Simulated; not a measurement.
Substrate model: Si(100) 2x1 dimer surface, one row of 4 dimers, 5 layers, bottom layer H-capped and fixed, every top atom capped by H; cell 7.7 x 15.3 Å; two neighbouring H replaced by OH; about 5 Å thick over the host's atoms, 24 atoms held; the lower dihydride is canted and the layers over it are shifted sideways by a few tenths of an Å, alike in all states. All values below come from PBE-D3(BJ) (plane waves to 420 eV, PAW). k mesh 2 x 1 x 1. The slab states were run without spin polarisation. No Hubbard U. A thicker slab, a larger cell or a denser mesh can move such energies by a tenth of an eV or more. Electronic energies at 0 K: ends relaxed, saddle points by climbing-image NEB or a search from the band's top, no zero-point energy. The saddle order is not shown. The ends were relaxed from one prepared geometry each.

Consider this step: DMZ, bound to one O-H group, gives a methyl to the H of a neighbouring group, so that methane forms, and its zinc moves over to that group's O, letting go of the first. The two groups sit on one dimer, but the step runs across the trench between dimer rows, from one group to the periodic image of the other. Only atoms near the step are listed; the H on O(62) and the rest of the slab are left out.

Start:

```
atom     x (Å)   y (Å)   z (Å)
------  ------  ------  ------
Si(32)   1.682   8.310   7.554
O(62)   -3.305   8.310   9.215
O(64)    1.484   8.314   9.227
H(65)    0.726   7.813   9.605
Zn(a0)  -1.347   8.508  10.612
C(a1)   -1.588  10.336  11.198
H(a2)   -0.992  10.569  12.092
H(a3)   -1.273  11.023  10.399
H(a4)   -2.643  10.548  11.422
C(a5)   -0.862   6.643  10.239
H(a6)   -0.865   6.393   9.166
H(a7)    0.064   6.250  10.684
H(a8)   -1.686   6.062  10.682
```

End:

| atom | x (Å) | y (Å) | z (Å) |
|---|---|---|---|
| Si(32) | 1.662 | 8.321 | 7.625 |
| O(62) | -3.106 | 8.315 | 9.203 |
| O(64) | 1.256 | 8.343 | 9.225 |
| H(65) | 0.096 | 6.231 | 10.538 |
| Zn(a0) | 0.041 | 9.375 | 10.067 |
| C(a1) | -1.129 | 10.493 | 11.069 |
| H(a2) | -1.193 | 10.141 | 12.107 |
| H(a3) | -0.767 | 11.528 | 11.062 |
| H(a4) | -2.123 | 10.451 | 10.610 |
| C(a5) | -0.892 | 6.110 | 10.994 |
| H(a6) | -1.644 | 6.620 | 10.381 |
| H(a7) | -1.136 | 5.043 | 11.053 |
| H(a8) | -0.889 | 6.535 | 12.005 |

Q: Give the geometry at the top of the path.

A: 
```
atom    x (Å)  y (Å)  z (Å)
------  -----  -----  -----
Si(32)   1.63   8.32   7.66
O(62)   -3.03   8.28   9.19
O(64)    1.10   8.32   9.22
H(65)    0.32   7.45   9.71
Zn(a0)  -0.91   8.72  10.27
C(a1)   -1.23  10.50  10.95
H(a2)   -0.55  10.73  11.78
H(a3)   -1.05  11.22  10.15
H(a4)   -2.26  10.63  11.30
C(a5)   -0.60   6.61  10.32
H(a6)   -1.00   6.04   9.48
H(a7)    0.19   6.04  10.82
H(a8)   -1.42   6.67  11.06
```
It lies 0.62 eV over the start.

Here DMZ is dimethylzinc.
